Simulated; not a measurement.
Take PbTiO3 in the cubic perovskite structure (space group Pm-3m, No. 221; a = 3.9355 Å) as the base.

Calculations: r2SCAN (plane waves to 500 eV, PAW, no SOC), earlier PAW set.

For the base:

```
Property      Result
--------  ----------
Band gap     1.93 eV
Density   8.26 g/cm³
```

One thing is altered: a hydrostatic pressure of 18 GPa.

What happens to the band gap?

The band gap falls by 0.125 eV to 1.80 eV.

How does this affect the density?

The density goes up by 0.675 g/cm³, from 8.26 g/cm³ to 8.93 g/cm³.

Spin-orbit coupling, missing from the scalar runs, can matter with Pb. Load acts through the strain it causes; cell and atoms are relaxed under it. Stability against distortions was not tested. No other phases were tried under pressure. All final runs are without spin polarisation. Many cubic perovskites are stable only at high temperature; tilts and polar distortions were not tested. This is not the structure that PbTiO3 has at room temperature and ambient pressure.

The program is a code for electronic structure.
